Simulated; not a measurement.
A user runs the unnamed code on CrPbO₃ (R3c, 10 atoms in the cell) and asks whether the run is sound. The aim is a self-consistent single point with DFT, LDA (PW92), plane waves, default PAW files made with PBE.

Cell that was meant: a = 5.7523 Å, b = 5.7523 Å, c = 5.7523 Å, α = 56.71°, β = 56.71°, γ = 56.71°.

Part of the input:

Unnamed-code input:
```yaml
    - { symbol: O, position: [0.246430, 0.862630, 0.640930] }
    - { symbol: O, position: [0.640930, 0.246430, 0.862630] }
basis:
  ecutwfc: 40
kpoints:
  mp_grid: { grid: [5, 5, 5] }
hamiltonian:
```

Output, abridged:

```
   [... lines left out ...]
PAW frozen core: O, regenerated for the run's functional, and the local potential with it
Initial density: superposition of atomic densities (chi_scale 0.1, normalization cell, long waves kept (reshape's long-wave potential 0.01 eV rms))
Starting moments: Σ|m| = 6 μB on 2 of 10 sites
Initial wavefunctions: pseudopotential atomic-orbital guess
Eigensolver: davidson
Functional: x = slater, c = lda
SCF iter   1: F=—  HF=-31473.029645 eV  |F-HF|=—  |Δ(HF+E_count)|=         —  Δρ=7.76e-1 (↑7.76e-1 ↓6.48e-1)  dr2=2.27e3  dr2_m=1.18e1  M=0.644 μB ∫|m|=0.644 μB  β_m=0.30  ethr=3.10e-3  ⟨swp⟩=1.0  Hψ=2704  notcnv=0
Mixer restart at iter 1: flushing history
all-band conjugate gradients solve this SCF's bands
preconditioner: auto → none
   [... lines left out ...]
SCF iter  11: F=—  HF=-29872.864498 eV  |F-HF|=—  |Δ(HF+E_count)|=   1.56e-7  Δρ=1.87e-6 (↑1.87e-6 ↓1.84e-6)  dr2=2.63e-8  dr2_m=3.26e-12  M=-0.000 μB ∫|m|=0.000 μB  β_m=1.00  ethr=3.42e-10  ⟨swp⟩=1.9  Hψ=3097  notcnv=0  defer=140
SCF iter  12: F=-29872.864498 eV  HF=-29872.864498 eV  |F-HF|=9.39e-10  |Δ(HF+E_count)|=   1.23e-8  Δρ=3.47e-7 (↑3.39e-7 ↓3.47e-7)  dr2=1.11e-9  dr2_m=4.81e-13  M=0.000 μB ∫|m|=0.000 μB  ethr=2.86e-11  ⟨swp⟩=6.3  Hψ=7401  notcnv=0
SCF 1 converged in 12 iterations: F = -29872.864498 eV  dr2 = 1.11e-9
WARN: the starting moments were not kept: the SCF closed with an absolute magnetisation of 6.3e-7 μB, where they sum to 6 μB in size (2 sites) …
   [... lines left out ...]
Absolute magnetization: 0.0000 μB (∫|ρ↑−ρ↓|, with the PAW one-centre terms)
Free energy (F): -29872.864498 eV
Fermi energy:    29.642876 eV
   [... lines left out ...]
--- Stress (GPa, compression-positive) ---
    -1956.317822      -0.000000       0.000000
        0.000000   -1956.317822      -0.000007
        0.000000      -0.000007   -2167.495829
  P = ⅓ Tr σ = -2026.7105 GPa (-20267.105 kbar)
  The stress holds no Pulay correction (an occupied level lies too near the plane-wave cutoff): it is that at fixed plane waves, as pw.x and ABINIT print it
```

Is anything amiss in this input, and did it matter?

The run is not sound. The fault is this: a cutoff meant in Ry typed as a bare number, read as eV. A bare number is read in the key's own unit, and eV, Ry (13.6 eV) and Ha (27.2 eV) lie far apart, so the setting ends up far from the one that was meant. To fix it, convert the value to the unit that the key expects. The run converged in 12 iterations without an error; against the sound input the free energy goes up by 331 eV/atom, the pressure goes from -10.29 to -2027 GPa, the largest force goes from 1.776 to 37.71 eV/Å and the size of the net moment goes from 0.45 to 0.00 μB/atom.

An input that runs soundly differs in these lines (not the only fix; some lines may just follow from the change or write a value another way):
```diff
-  ecutwfc: 40
+  ecutwfc: 30.9 Ry
```

With that input, the run converged in 13 iterations: free energy E − TS (on the zero of these files) -33180.0352 eV; Fermi level (on the code's own zero) 10.79 eV; pressure -10.29 GPa; largest force (vector length) 1.776 eV/Å; size of the cell's spin moment 4.53 μB (DFT, LDA (PW92), plane waves, default PAW files made with PBE).

On the sound input: the starting cell was generated: these elements placed on a structure prototype, without a prior relaxation; it need not be a known phase or ordering of this composition. The magnetic order is the one reached from the typed start; others were not searched systematically. With a pressure of about -10 GPa the cell is away from its equilibrium volume at this level. Forces in this geometry exceed 1 eV/Å. The unnamed code's pressure includes its estimate of the finite-basis (Pulay) stress. Without the estimate this run gives -11.11 GPa.
